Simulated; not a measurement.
# CsH, element substitutions

Start from CsH in the CsCl type structure (space group Pm-3m, No. 221; a model cell, its experimental status unchecked).

```
CELL_PARAMETERS angstrom
      3.85472     0.00000     0.00000
      0.00000     3.85472     0.00000
      0.00000     0.00000     3.85472
ATOMIC_POSITIONS crystal
  Cs 0.00000 0.00000 0.00000
  H  0.50000 0.50000 0.50000
```

Each row replaces one element on all its sites; cell and atoms are relaxed.

Levels (PAW): PBE (420 eV, scalar-relativistic without spin-orbit coupling); r2SCAN (500 eV, no SOC).

The base cell above is that of PBE; each level relaxes its own structures.

```csv
case,"band gap, PBE","band gap, r2SCAN"
Cs → La,zero,___
H → Rb,zero,___
Cs → Li,0.71 eV,1.12 eV
H → K,zero,zero
```

Problem. Complete the table.

Solution. 
- Cs → La, band gap, r2SCAN: zero
- H → Rb, band gap, r2SCAN: zero

The two levels differ by at most about 0.41 eV. They put the cases in the same order.

Stability against distortions was not tested. As relaxed here, LaH, CsRb, LiH and CsK are hypothetical phases, not in the database extracts checked. The final runs are not spin-polarised.
